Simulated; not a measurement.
**CrO2, response to strain**

The reference is CrO₂ in the rutile structure (space group P4_2/mnm, No. 136; a = 4.3924 Å, c = 2.8875 Å; ferromagnetic). Axes: x, y, z lie along a, b, c of the conventional cell.

Strains are applied to the cell and any free atomic positions relax; under biaxial strain the out-of-plane vector relaxes too.

The values are results of PBEsol, no spin-orbit coupling, not measurements.

Notes on the quantities. pressure: mean of the normal stresses, compression positive.

```csv
change,pressure,space group,largest site moment,shortest interatomic distance
base,0.0 GPa,P4_2/mnm (No. 136),1.70 μB,1.884 Å
"biaxial strain −1.52 %, plane normal [001], relaxed out of plane",4.5 GPa,P4_2/mnm (No. 136),1.67 μB,1.857 Å
"biaxial strain −1.43 %, plane normal [001], relaxed out of plane",4.2 GPa,P4_2/mnm (No. 136),1.68 μB,1.859 Å
"biaxial strain +3.66 %, plane normal [001], relaxed out of plane",-8.8 GPa,P4_2/mnm (No. 136),1.72 μB,1.891 Å
uniaxial strain ε_xx = +1.03 %,-2.5 GPa,Pnnm (No. 58),1.71 μB,1.895 Å
```

Without a gap, meshes like the base's 11×11×16 leave anisotropic stresses uncertain by several tenths of a GPa, and small strain energies with them. Stability against distortions was not tested. No Hubbard U is applied and the magnetic state is the run's own (CrO2 ferromagnetic); other magnetic orders, which need larger cells, were not tried and can change the gap. The base started in Pnnm and relaxed to P4_2/mnm at this level.
